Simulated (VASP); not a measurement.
## TiB2: energy against strain

TiB2 (AlB2 type, P6/mmm, 8.379 Å³/atom and stress up to 0.11 GPa in the relaxed cell, c along z) under a strain ε along c (axis z), the other axes held. PBEsol in VASP (plane waves, PAW), 600 eV, 18×18×14 Γ-centred mesh, Methfessel-Paxton smearing 0.10 eV; ions are relaxed, or left where forces stay under 0.02 eV/Å, within the symmetry of each cell.

Here s stands for strain and y for E less E0.

| strain (%) | E less E0 (meV/atom) |
|---|---|
| -3.00 | ? |
| -1.50 | 2.99 |
| -1.00 | 1.35 |
| -0.50 | 0.36 |
| 0.00 | 0.00 |
| 0.50 | 0.26 |
| 1.00 | 1.14 |
| 1.50 | 2.60 |

Question: Fit y against s with a parabola, and predict the withheld value at s = -3.00.

Answer: Least squares gives y = 0.000 - 0.1207·s + 1.2424·s². Residuals (row less fit): 0.014, -0.013, -0.011, 0.000, 0.010, 0.018, -0.014; standard error 0.017 (degrees of freedom: 4). Twice the quadratic coefficient over the volume, 2 × 1.2424 meV × 10⁴ × 0.1602 / 8.379 Å³, is the elastic constant C33 = about 480 GPa. At the withheld row, y = 0.000 - 0.1207 × (-3.0) + 1.2424 × (-3.0)² = 11.544 meV/atom. The calculation gives 11.97 meV/atom, 0.426 meV/atom above the prediction (3.6 % of the range of y in the table). The row lies outside the fitted rows, so this is an extrapolation. From the scatter of the fitted rows alone, a prediction at this place has a standard error of 0.064 meV/atom, so the miss is 6.7 times that.

A polynomial of degree 3 through the 12 other runs of the series gives 11.95 there, so most of the miss is curvature that the fit leaves out. In a metal these values are sensitive to mesh and smearing; energies are taken to zero smearing, stresses follow the free energy. The runs aren't spin-polarised. Rows are the converged runs of the series near zero and its far end, less any whose ions stayed unrelaxed beside relaxed ones; series whose fitted rows scatter by over a few per cent of the range, as at a crossing or softening among them, aren't shown in this form. Most that stay on the fit to the last digits aren't either.
